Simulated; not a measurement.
One base run on TlInTe2 (I4/mcm, 8 atoms in the cell) and variants with one or two settings moved

```cif
data_In2Te4Tl2
_chemical_formula_sum 'Tl2 In2 Te4'
_space_group_name_H-M_alt 'P 1'
_space_group_IT_number 1
_cell_length_a 7.12539
_cell_length_b 7.12539
_cell_length_c 7.12539
_cell_angle_alpha 105.194
_cell_angle_beta 105.194
_cell_angle_gamma 118.412
loop_
_space_group_symop_operation_xyz
  'x, y, z'
loop_
_atom_site_label
_atom_site_type_symbol
_atom_site_fract_x
_atom_site_fract_y
_atom_site_fract_z
_atom_site_occupancy
Tl1 Tl 0.75000 0.75000 0.00000 1
Tl2 Tl 0.25000 0.25000 0.00000 1
In1 In 0.75000 0.25000 0.50000 1
In2 In 0.25000 0.75000 0.50000 1
Te1 Te 0.17711 0.67711 0.85422 1
Te2 Te 0.82289 0.32289 0.14578 1
Te3 Te 0.67711 0.82289 0.50000 1
Te4 Te 0.32289 0.17711 0.50000 1
```

Base run A: PBEsol, harder PAW files (source: dft) made with PBE run with an electronic-structure code, self-consistent single point.

Its settings: basis.ecutwfc = 710 eV; kpoints.mp_grid.grid = 4 4 4; hamiltonian.xc = pbesol; hamiltonian.pseudopotentials = {kind: paw, source: dft}; scf.occupations.method = fixed.

The starting cell comes from a database of computed structures (which also holds hypothetical and non-ambient phases and stackings), without a prior relaxation at this level. Spin-orbit coupling is off. The program's pressure includes its estimate of the finite-basis (Pulay) stress.

ΔF is the free energy per atom less that of run A. A dash stands where there is no value to compare (another energy zero or no entropy term, no result, no spin, no clean gap, or a mesh too coarse for one). Total energies depend on the potentials, the functional and any Hubbard or dispersion term, so they are compared only between runs that share all of them.

Run A gave: pressure (GPa) -1.51; largest force (eV/Å) 0.086; gap on the mesh (eV) 0.671; k-points 13.

Runs:
- B: kpoints.mp_grid.grid: 4 4 4 → 7 7 7
- C: hamiltonian.dispersion: default → d3bj [PBEsol-D3BJ]
- D: scf.mixing.algorithm: default (the program chose MSR1) → anderson; scf.mixing.beta: default → 1
- E: scf.mixing.preconditioner: default (the program chose Resta) → kerker; scf.mixing.q_tf: default → 0.5
- F: scf.self_checks: default → high

Task: What does run C change against A?

Result: The pressure hardly changes (-1.51 to -1.57 GPa), the largest force goes from 0.086 to 0.016 eV/Å and the gap on the mesh stays at 0.671 eV.

```
run  ΔF (meV/atom)  pressure (GPa)  largest force (eV/Å)  gap on the mesh (eV)  k-points
---  -------------  --------------  --------------------  --------------------  --------
A             0.00           -1.51                 0.086                 0.671        13
B            -0.46           -1.52                 0.088                 0.671        40
C                –           -1.57                 0.016                 0.671        13
D             0.00           -1.51                 0.086                 0.671        13
E             0.00           -1.51                 0.086                 0.671        13
F             0.00           -1.51                 0.086                 0.671        13
```

Keys are those of the program.
